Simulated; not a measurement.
A bare MgO wire along [100], square section, 18 atoms a period, relaxed period 3.990 Å, atoms relaxed at each strain.

```csv
strain,energy (meV a period),axial force (nN)
-0.015,+55.1,-3.01
+0.015,+48.7,+2.51
```

Calculation: PBE (plane waves to 420 eV, PAW). Mesh 1×1×8. No spin polarisation. Periodic along z alone, with about 11 Å of vacuum beside it. An idealised model, cut from the bulk lattice. Only distortions within the start's symmetry and period were free. Buckling under compression is shut out by symmetry and the short period. Energies are free energies at a Fermi–Dirac width of 0.02 eV, from the unstrained cell.

Largest distance between nuclei across the axis 6.0 Å.

Problem. Work out the axial stiffness dF/dε in two ways, and what it means for a modulus.

Solution. From the forces: (+2.51 − (-3.01))/0.030 = 184 nN. From the energies: (E₊ + E₋)/(ε² c) = 0.1038 eV/(0.015² × 3.990 Å) = 115.6 eV/Å = 185 nN. The two agree to within 1 %. A modulus needs an area, which is a convention at this size: a disc as wide as the nuclei (6.0 Å) gives 651 GPa, one 2.5 Å wider 324 GPa.
